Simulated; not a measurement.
Structures of equal composition on the (100) surface of rock-salt TaC: a layer of Cu, one atom over each C; a layer of Cu, one atom over each Ta. The slabs share one bottom face, and each structure is named by its start. These are constructed structures in small cells; real faces may alloy, dewet or reconstruct in larger ones, and not all known structures of the face are among them. Slabs of about 14 Å with all that they carry, Fermi-Dirac smearing of 0.1 eV. Bottom of the slabs: a bare face, its two planes held. Relaxed from the named starts with such symmetry as they have, on meshes of like density; energies extrapolated to zero smearing; no spin-orbit coupling, no U. Spin-polarised runs, if any, are marked in brackets, and their order is one that fits the cell; the others ran without spin.

Host crystal: rock-salt TaC, a metal or without a clear band gap (PBE).

Method: PBE (plane waves to 420 eV, PAW).

Task: Put the candidates in order of energy per 1x1 cell, lowest first, for PBE.

Result: a layer of Cu, one atom over each C (0.000 eV), a layer of Cu, one atom over each Ta (0.795 eV)
